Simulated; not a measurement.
Take PbS (space group P6_3/mmc, No. 194; a = 4.951 Å, c = 5.916 Å) as the base.

The values are results of PBEsol (PAW, no spin-orbit coupling), not measurements.

One change was made to it. Results:

| quantity | base | after |
|---|---|---|
| density | 6.33 g/cm³ | 6.03 g/cm³ |
| c/a ratio | 1.195 | 1.192 |
| mean gap deformation potential ΔEg/Δln V | – | +1.5 eV |
| width of the top valence band | 2.02 eV | 1.80 eV |

Task: Which of these changes matches the shifts?
A) P = −2 GPa
B) P = 7 GPa
C) P = 30 GPa
D) P = 15 GPa

Result: A, P = −2 GPa. For comparison, the density in the other runs: P = 30 GPa gives 8.81 g/cm³; P = 7 GPa gives 7.13 g/cm³; P = 15 GPa gives 7.81 g/cm³.

Spin-orbit coupling is missing from the scalar runs, and it is large for Pb. Relaxations can't break the symmetry they start with, and stability was not tested. The cell may lie outside the range where this phase exists. The base started in P6_3mc and relaxed to P6_3/mmc at this level. This is not the ambient-pressure structure of PbS.
